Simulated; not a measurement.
**Br on the 1x1 (0001) surface of hexagonal WC (cut with top plane W), one in a 2x2 cell, started at the site 'top W'**

All values below come from PBE (plane waves to 420 eV, PAW).

Model: 29-atom slab, 8.4 Å thick at the start under the adsorbate (thin: gaps and levels are the slab's own), 6x6x1 mesh, Fermi-Dirac 0.1 eV, dipole correction, 12 atoms held, the rest relaxed; symmetry of the start imposed; no spin, no spin-orbit, no U, no dispersion correction. At the end it is bonded to W. In PBE this state lies 1.02 eV over the lowest of the starts that converged ('over C at depth 1.4 Å').

- adsorption energy against ½ Br2(g) = -1.55 eV
- work function of the top face = 5.41 eV
- change of the work function = 0.51 eV
- change of the step from the bottom to the top vacuum level, against the clean slab = 0.51 eV
- energy released by relaxation = 0.43 eV
- height of the binding atom over the mean of the host atoms within 0.3 Å of the top one = 2.583 Å
- nearest host atoms of the binding atom = W at 2.52 Å, W at 3.91 Å, W at 3.91 Å
- largest move of a host atom = 0.07 Å
- cost = about 6 core-minutes (a rough figure)

A negative adsorption energy means that the adsorbate is more stable on the surface than in its reference.
